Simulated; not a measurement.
**Band gap of Bi₂SiO₅ (Cmc2₁, No. 36, 16 atoms in the cell; start mp-28144) at several levels of theory**

No measured value is used here.

| level (code) | value (eV) |
|---|---|
| LDA | 2.65 |
| PBEsol+SOC | 2.37 (indirect) |
| r²SCAN+SOC | 2.89 (indirect) |
| dielectric-dependent PBEsol hybrid | 4.21 |
| HSE06 | 4.00 |
| PBE0 | 4.71 |

Computed values are for a static lattice. Levels without +SOC have no spin–orbit coupling; where heavier elements are present it shifts gaps, mostly down, and can invert bands.  The dielectric-dependent PBEsol hybrid took an exact-exchange fraction of 0.200 (1/ε∞ as computed). Values are at the PBEsol cell. Cutoffs and k meshes differ between the levels. The program's density-functional and Hartree–Fock values are scalar-relativistic unless marked +SOC, with PAW data made under PBE.

A start named mp-… is a Materials Project structure, which need not be a measured phase.

The program is a first-principles code.
